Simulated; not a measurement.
# Effect of Al → Cr on AlTlF4

Base system: AlTlF4 (space group P4/mmm, No. 123; a = 3.650 Å, c = 6.326 Å).

It is then changed as follows: Cr takes the place of Al on all its sites; the structure is relaxed again.

Method: PBEsol (plane waves to 420 eV, PAW, no spin-orbit coupling), earlier PAW set. Settings: 9×9×5 k-points, 0.05 eV Fermi–Dirac smearing.

```tsv
quantity	base	changed	shift
density	6.06 g/cm³	5.96 g/cm³	-0.094 g/cm³
lattice parameter a	3.650 Å	3.802 Å	+0.1527 Å
c/a ratio	1.733	1.684	-0.0498
space group	P4/mmm (No. 123)	P4/mmm (No. 123)	–
shortest interatomic distance	1.782 Å	1.878 Å	+0.096 Å
band gap	4.15 eV	0.25 eV	-3.906 eV
gap character	indirect, R → X	indirect, R → Γ	–
smallest direct gap	4.28 eV	0.94 eV	-3.34 eV
magnetic state	not spin-polarised	ferromagnetic	–
largest site moment	0.00 μB	2.30 μB	+2.30 μB
```

Final structure:

```
TlCrF4
1.0
    3.80245     0.00000     0.00000
    0.00000     3.80245     0.00000
    0.00000     0.00000     6.40163
Cr Tl F
1 1 4
Direct
  0.00000   0.00000   0.00000
  0.50000   0.50000   0.50000
  0.00000   0.00000   0.70663
  0.00000   0.00000   0.29337
  0.50000   0.00000   0.00000
  0.00000   0.50000   0.00000
```

With Tl present, leaving out spin-orbit coupling can change the band edges. No phonon test of stability was made. As relaxed here, TlCrF4 is a hypothetical phase, not in the database extracts checked. No Hubbard U is applied and the magnetic state is the run's own (TlCrF4 ferromagnetic); small cells can't hold the antiferromagnetic order that many such compounds have, so gaps and moments can be off. A zero or small gap of TlCrF4 can be the functional's error rather than a property of the material.

The program is a first-principles code.
